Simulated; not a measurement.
# Stackings of TiSe2 on CaF2-ML

Shifts are of the upper layer in fractions of its own cell; each row is held in its registry by symmetry or ends near it. The vacuum step is the top level less the bottom one. Sheets (TiSe2 octahedral (1T); CaF2-ML a predicted or substrate-bound sheet, here free; layers strained to one cell).

The numbers are results of PBE+D3(BJ) (plane waves to 420 eV, PAW), not measurements. No spin–orbit coupling; the runs are not spin-polarised. A dipole correction is on.

```json
[
 {"registry and contact": "antiparallel, no shift; facing Se atop F", "space group": "P3m1", "spacing (Å)": "3.28", "energy over the lowest (meV/Å²)": "6.2", "vacuum step (eV)": "+0.15"},
 {"registry and contact": "antiparallel, shifted by (1/3,2/3); facing atoms over hollows or bridges", "space group": "P3m1", "spacing (Å)": "2.79", "energy over the lowest (meV/Å²)": "?", "vacuum step (eV)": "-0.03"},
 {"registry and contact": "antiparallel, shifted by (2/3,1/3); facing atoms over hollows or bridges", "space group": "P3m1", "spacing (Å)": "2.68", "energy over the lowest (meV/Å²)": "0.0", "vacuum step (eV)": "-0.20"},
 {"registry and contact": "parallel, no shift; facing atoms over hollows or bridges", "space group": "P3m1", "spacing (Å)": "2.72", "energy over the lowest (meV/Å²)": "0.6", "vacuum step (eV)": "-0.02"},
 {"registry and contact": "parallel, shifted by (1/3,2/3); facing atoms over hollows or bridges", "space group": "P3m1", "spacing (Å)": "2.77", "energy over the lowest (meV/Å²)": "0.9", "vacuum step (eV)": "-0.21"},
 {"registry and contact": "parallel, shifted by (2/3,1/3); facing Se atop F", "space group": "P3m1", "spacing (Å)": "3.28", "energy over the lowest (meV/Å²)": "6.3", "vacuum step (eV)": "+0.15"}
]
```

### Question
Fill in the missing entries.

### Answer

- antiparallel, shifted by (1/3,2/3); facing atoms over hollows or bridges, energy over the lowest (meV/Å²): 1.6
